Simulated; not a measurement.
This concerns the strain energy of BeO, cell A over cell B. The value is E(A) − E(B), in meV per atom.

A: BeO (wurtzite, P6₃mc), 4 atoms in the cell, strained: lattice held at the given values, k-point mesh 12×12×7 on the run's own vectors.
```
BeO
1.0
    2.80205     0.00000     0.00000
   -1.40103     2.42665     0.00000
    0.00000     0.00000     4.28850
Be O
2 2
Cartesian
  0.00000   1.61777  -0.01267
  1.40103   0.80888   2.13158
  0.00000   1.61777   1.63158
  1.40103   0.80888   3.77583
```

B: BeO (wurtzite, P6₃mc), 4 atoms in the cell, strained: lattice held at the given values, k-point mesh 13×13×7 on the run's own vectors.
```
BeO
1.0
    2.69428     0.00000     0.00000
   -1.34714     2.33331     0.00000
    0.00000     0.00000     4.37602
Be O
2 2
Direct
  0.33333   0.66667   0.99989
  0.66667   0.33333   0.49989
  0.33333   0.66667   0.37761
  0.66667   0.33333   0.87761
```

Plane-wave PAW calculations with the program, its PAW set soft_1, cutoff 420 eV, 500 eV for r2SCAN. The structures are at rest with PBE, within the held lattices; other levels are single points on them. HSE06 runs on coarser k-point meshes, mended by the PBE difference between the two meshes. Neutral cells; Fermi-Dirac smearing of at most 0.05 eV in the solids, energies taken to zero width. The lattices are those relaxed with PBE or held as stated, so at other levels the solids can be strained, which adds to the spread. A dispersion term (D3(BJ), or D4 for r2SCAN) was computed beside these levels and is taken off wherever the name lacks it. Static lattices, no vibrational contributions.

Give the value at the level HSE06.

39 meV/atom for A less B, so BeO (wurtzite, P6₃mc) (B) lies lower.

List the value at the remaining levels and say how far they part.


```tsv
Functional	value (meV/atom)	less HSE06
PBE	23	-16
r2SCAN	37	-2
```

The levels span 16 meV/atom, from PBE (23) to HSE06 (39).
